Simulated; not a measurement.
The reference is SnTe in the rock salt structure (space group Fm-3m, No. 225).

```
SnTe
1.0
    0.00000     3.20463     3.20463
    3.20463     0.00000     3.20463
    3.20463     3.20463     0.00000
Sn Te
1 1
Direct
  0.00000   0.00000   0.00000
  0.50000   0.50000   0.50000
```

Cartesian axes are those of the cell as printed.

Calculations: DFT with PBE, PAW potentials and a 420 eV plane-wave cutoff, spin-orbit coupling left out.

Before the change:

* **Pressure**: 0.0 GPa
* **Band gap**: 0.05 eV
* **Volume per atom**: 32.91 Å³

Modification: biaxial strain −1.00 %, plane normal [001], relaxed out of plane (Cartesian); in-plane vectors clamped, the third vector and the atoms free.

Task: Estimate the effect on the pressure.

Result: The pressure (mean of the normal stresses, compression positive) goes from zero to 0.8 GPa.

Task: How does this affect the band gap?

Result: The band gap goes from 0.05 eV to zero.

Task: What does the calculation give for the volume per atom after the change?

Result: The volume per atom drops by 0.64 Å³ (32.91 Å³ → 32.27 Å³).

Task: How does this affect the energy relative to the base?

Result: The energy goes up by 2.5 meV/atom.

Spin-orbit coupling, missing from the scalar runs, can matter with Te. Whether these cells are dynamically stable was not tested. All final runs are without spin polarisation. A zero or small gap of SnTe can be the functional's error rather than a property of the material.
